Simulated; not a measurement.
## Step by step: formation energy of V_Rh in AlRh (CsCl type, Pm-3m)

Subject: the formation energy of V_Rh in AlRh (CsCl type, Pm-3m). Reaction: 27 AlRh (CsCl type) → cell A + Rh (fcc).

A: a supercell of 54 sites of AlRh (CsCl type, Pm-3m) with one empty Rh site amid 8 Al; the host is a cell from a database of computed structures that this text hasn't matched to a measured one; spin state with PBE: run without spin.

Method: PAW, neutral cells at 0 K with nuclei at rest, on structures from PBE. The program runs with its default PAW set. Larger cells are relaxed from a start prepared with the learned potential CHGNet, on a coarser mesh till forces fall under 0.03 eV/Å, which some starts already meet. A dispersion term (D3(BJ), or D4 for r2SCAN) was computed beside these levels and is taken off wherever the name lacks it. Mesh and cell size may move defect energies by 0.1 eV or more. The value holds for the reservoirs listed; other chemical potentials shift it. Cell A has symmetry Pm-3m within 0.02 Å and got no random move, so less symmetric positions, which may lie lower, weren't tried.

Total energies of the cells in eV, at zero smearing width. They compare only within one column; the weights balance every element.

```csv
cell,atoms,weight,PBE
A: AlRh:V_Rh,53,+1,-181043.67265
Rh (fcc),1,+1,-6402.88819
AlRh (CsCl type),54,−1,-187448.65119
```

PBE: (-181043.67265) + (-6402.88819) − (-187448.65119) = 2.090 eV.

What follows from the PBE value: The value above is the Rh-rich limit, with Rh (fcc) as reservoir. The host forms with -1.08 eV/atom at this level, so before it gives way to its other element Δμ(Rh) can go down to -1.08 × 2 = -2.16 eV (other compounds may narrow the range). The defect releases 1 Rh, so the Rh-poor limit is 2.09 + 1 × (-2.16) = -0.07 eV.

With the reservoirs of the reaction as written, and without entropy terms or charged states, the share of sites that hold the defect in equilibrium is exp(−2.09 eV/k_BT) = 2.9×10^-11 at 1000 K.
